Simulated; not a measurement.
End structure of the (111) surface of tetragonal BaTiO3 in its 1x1 cell (cut with top plane Ba + 3 O, bottom plane Ti), relaxed from an ideal cut (the real face may reconstruct), with unlike faces, outermost plane spacing 0.07 Å in the ideal cut, from a spin-polarised start:

```xyz
30
Lattice="5.6367 0.0000 0.0000 2.8183 5.0599 0.0000 0.0000 0.0000 29.0000" Properties=species:S:1:pos:R:3 pbc="T T T"
Ti     5.6367     3.2895     8.1725
O      5.6367     1.6411     8.8205
O      4.2113     4.1283     8.8030
O      7.0620     4.1283     8.8030
Ba     2.8183     1.5467     9.1751
Ti     2.8183     4.8861    10.3538
O      2.8183     3.2780    11.2008
O      4.2338     0.6568    11.2157
O      1.4029     0.6568    11.2157
Ba     5.6367     3.1402    11.6197
Ti     2.8183     1.3912    12.8207
O      5.6367     4.8533    13.6585
O      1.4214     2.2312    13.6579
O      4.2152     2.2312    13.6579
Ba     2.8183     4.7231    14.0047
Ti     5.6367     2.9710    15.2677
O      5.6367     1.3671    16.0886
O      4.2339     3.8157    16.0839
O      7.0394     3.8157    16.0839
Ba     2.8183     1.2368    16.4559
Ti     2.8183     4.5363    17.6706
O      2.8183     2.9585    18.5115
O      4.2419     0.3096    18.5289
O      1.3948     0.3096    18.5289
Ba     5.6367     2.7624    18.9661
Ti     2.8183     0.9522    20.1020
O      5.6367     4.4569    20.9398
O      1.4894     1.8677    20.9432
O      4.1473     1.8677    20.9432
Ba     2.8183     4.2618    21.2758
```

Slab: 30 atoms, Ba6O18Ti6, 12.8 Å thick at the start; k 5x5x1, smearing 0.025 eV, dipole-corrected; all atoms relaxed; symmetry of the start imposed; spin-polarised from one start with parallel moments (other orders not tried), ending with about 1.0 μB a cell, a value that depends on the mesh; orders that need a larger cell were not tried, no spin-orbit, no U. The slab shows no gap over 0.04 eV on its mesh.

Task: What is the computed surface energy (mean of two unlike faces) (PBE)?

Result: 1.61 J/m²

Task: Estimate the work function of the top face that PBE returns for this input.

Result: 4.43 eV
